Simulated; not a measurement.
Take TaN in the rock salt structure (space group Fm-3m, No. 225; a = 4.418 Å; relaxed with 0.1 eV smearing) as the base. Axes: x, y, z lie along the cube axes.

Calculations: plane-wave PAW DFT at the PBE level (unnamed code 420 eV), spin-orbit coupling left out.

Base values:

| Item | Value |
|---|---|
| Pressure | 0.0 GPa |
| Band gap | zero |

Perturbation: the symmetric strain tensor [-0.0061 0.0172 -0.0052; 0.0172 0.0052 0.0103; -0.0052 0.0103 0.0316]; the atoms relax in the strained cell.

Q: Estimate the effect on the pressure, energy relative to the base and band gap.

A: The pressure (mean of the normal stresses, compression positive) goes from zero to -8.2 GPa; the energy increases by 25 meV/atom; the band gap stays zero.

Whether these cells are dynamically stable was not tested. All final runs are without spin polarisation. This is not the structure that TaN has at room temperature and ambient pressure.
